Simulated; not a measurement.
A set of cells, compared by their band gap.

Cell A: Ga2O3 (C2/m), 10 atoms in the cell, k-point mesh 12×6×12 on the run's own vectors.
```cif
data_Ga4O6
_chemical_formula_sum 'Ga4 O6'
_space_group_name_H-M_alt 'P 1'
_space_group_IT_number 1
_cell_length_a 3.08324
_cell_length_b 5.87725
_cell_length_c 6.41541
_cell_angle_alpha 103.291
_cell_angle_beta 103.904
_cell_angle_gamma 90.000
loop_
_space_group_symop_operation_xyz
  'x, y, z'
loop_
_atom_site_label
_atom_site_type_symbol
_atom_site_fract_x
_atom_site_fract_y
_atom_site_fract_z
_atom_site_occupancy
Ga1 Ga 0.34150 0.68577 0.68301 1
Ga2 Ga 0.65850 0.31423 0.31699 1
Ga3 Ga 0.91008 0.20525 0.82017 1
Ga4 Ga 0.08992 0.79475 0.17983 1
O1 O 0.50398 0.74333 0.00796 1
O2 O 0.49602 0.25667 0.99204 1
O3 O 0.82631 0.43567 0.65263 1
O4 O 0.17369 0.56433 0.34737 1
O5 O 0.16352 0.10922 0.32705 1
O6 O 0.83648 0.89078 0.67295 1
```

Cell B: Ga2O3 (corundum, R-3c), 10 atoms in the cell, k-point mesh 8×8×8 on the run's own vectors.
```cif
data_Ga12O18
_chemical_formula_sum 'Ga12 O18'
_space_group_name_H-M_alt 'R-3c :H'
_space_group_IT_number 167
_space_group_name_Hall '-R 3 2"c'
_cell_length_a 5.05766
_cell_length_b 5.05766
_cell_length_c 13.62249
_cell_angle_alpha 90.000
_cell_angle_beta 90.000
_cell_angle_gamma 120.000
loop_
_atom_site_label
_atom_site_type_symbol
_atom_site_symmetry_multiplicity
_atom_site_Wyckoff_symbol
_atom_site_fract_x
_atom_site_fract_y
_atom_site_fract_z
_atom_site_occupancy
Ga1 Ga 12 c 0.00000 0.00000 0.14416 1
O1 O 18 e 0.30312 0.30312 0.25000 1
```
(The calculation used a cell of 10 atoms; values per cell refer to that cell.)

All numbers come from an electronic-structure code, plane waves with PAW, the program's default PAW set, cutoff 420 eV, 500 eV for r2SCAN. The structures are at rest with PBE; other levels are single points on them. HSE06 runs on coarser k-point meshes, its gaps mended by the PBE difference between the two meshes. Neutral cells; Fermi-Dirac smearing of at most 0.05 eV in the solids, energies taken to zero width. The lattices are those relaxed with PBE, so at other levels the solids can be strained, which adds to the spread. Cells are local rest points, mostly with their start's symmetry. The runs are scalar-relativistic, without spin-orbit coupling. A dispersion term ran beside these levels; it doesn't touch the electrons. Gaps are highest filled to lowest empty Kohn-Sham level on the run's k-point mesh, states of defects and surfaces included; edges off the mesh make the true gap smaller, and under 0.08 eV counts as none.

Question: Predict the band gap (eV) of each cell with HSE06.

Answer: 
```csv
cell,HSE06
A,3.79
B,4.14
```

With HSE06 the value of B exceeds that of A by 0.35 eV.

Question: How do the other levels compare?

Answer: 
| cell | PBE | r2SCAN |
|---|---|---|
| A | 2.01 (indirect) | 2.65 (indirect) |
| B | 2.42 (indirect) | 3.09 (indirect) |

With PBE the value of B exceeds that of A by 0.41 eV. With r2SCAN the value of B exceeds that of A by 0.44 eV.
